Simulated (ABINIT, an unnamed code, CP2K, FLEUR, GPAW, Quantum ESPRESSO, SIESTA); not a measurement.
## One structure in several programs: TiSi2 (Fddd, 6 atoms in the cell)

Self-consistent single point.

```xyz
6
Lattice="0.0000 4.1459 4.2923 2.4060 0.0000 4.2923 2.4060 4.1459 0.0000" Properties=species:S:1:pos:R:3 pbc="T T T"
Ti     2.4060     4.1459     4.2923
Ti     3.6090     6.2189     6.4385
Si     2.4060     6.9438     4.2923
Si     2.4060     1.3480     4.2923
Si     1.2030     3.4210     2.1462
Si     1.2030     0.7250     2.1462
```

All programs got the same cell, k-point mesh and kind of occupations (in the unnamed code's words: kpoints.mp_grid.grid = 7 7 7; scf.occupations.method = gaussian; scf.occupations.width = 0.02 Ry); potentials, basis and cutoffs are each program's usual ones.

```
code                                                                                                                                model  pressure (GPa)  largest force (eV/Å)  k-points           cutoff
----------------  -----------------------------------------------------------------------------------------------------------------------  --------------  --------------------  --------  ---------------
FLEUR                                                                        PBE, all-electron FLAPW (FLEUR), scalar-relativistic valence               –                 0.007        64  Kmax 3.5 1/bohr
CP2K                                                              PBE, GPW, DZVP-MOLOPT-SR-GTH basis, GTH-PBE potentials (GTH_POTENTIALS)           -0.30                 0.005       172      grid 600 Ry
SIESTA            GGA PBE, numerical atomic orbitals DZP, PseudoDojo PBE standard norm-conserving potentials (rewritten from UPF to PSML)           -0.68                 0.033       172      grid 300 Ry
ABINIT                                                           PBE, norm-conserving pseudopotentials (PseudoDojo nc-sr-05 PBE standard)           -0.87                 0.001        64            42 Ha
GPAW                                                                                         PBE, GPAW PAW datasets PBE (gpaw-data 1.0.1)           -0.33                 0.002        64           800 eV
Quantum ESPRESSO                                                                        PBE, SSSP 1.1.2 efficiency (PBE) pseudopotentials           -0.84                 0.003        64            50 Ry
unnamed                                                                                                            PBE, default PAW files           -0.89                 0.004        64          default
```

A dash marks a value that a program does not give, or that is left out as unsure.

The spread over the programs that give each value: pressure within 0.59 GPa; largest force within 0.032 eV/Å.

The starting cell comes from a database of computed structures (which also holds hypothetical and non-ambient phases and stackings), without a prior relaxation at this level. Its lattice was rescaled by a random factor within 2.5 % of one. On the unnamed code's run: Spin polarisation is off.

Problem. Why do the programs differ, and what cannot be compared?

Solution. Differences of this kind can come from the potentials, where these differ, and from what each basis and cutoff leave unconverged. The zero of total energies and Fermi levels follows the potentials and each program's conventions, so they are not compared here. CP2K and SIESTA use small atom-centred bases, whose incompleteness enters pressures, forces and empty levels differently from a plane-wave cutoff. FLEUR treats all electrons, but the usual bases taken here (sphere radii, linearisation, local orbitals, empty states) were not tested for convergence, so the values are no reference for the others. The unnamed code's pressure is given at a fixed set of plane waves, as the other plane-wave codes print theirs. The smearing widths are practically the same in all programs, so they do not explain the differences. The programs reduce the same mesh by symmetry to different extents, which changes the work and not the result.

Left out of this page: Elk (not drawn, or without a comparable value).

The unnamed code is a first-principles code.

Keys are those of the unnamed code.
